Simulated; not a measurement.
## Te₂Au (C2/m, No. 12)

Calculation: rVV10 (PAW).

Numerical settings: plane-wave cutoff 520 eV, 14×14×12 k mesh (along the axes of the cell as run), Fermi–Dirac smearing 0.05 eV, scalar-relativistic PAW data made under PBE.

Cell (average structure of calaverite, without the real crystal's incommensurate modulation; relaxed at this level):

```xyz
3
Lattice="2.1434 3.6960 -0.0060 2.1434 -3.6960 0.0060 0.0000 0.0048 -5.2642" Properties=species:S:1:pos:R:3 pbc="T T T"
Te     2.1434    -1.3399    -3.7317
Te     2.1434     1.3447    -1.5326
Au     0.0000     0.0000     0.0000
```

For Te₂Au (C2/m, No. 12), the bulk modulus B0 is 45.6 GPa and the band gap is none.

Note: the bulk modulus comes from volumes at which shape and atoms were relaxed.

Spin–orbit coupling is not included; it can open a gap where bands touch, and shift volumes and moduli.

The computed numbers hold no vibrational or temperature effects.
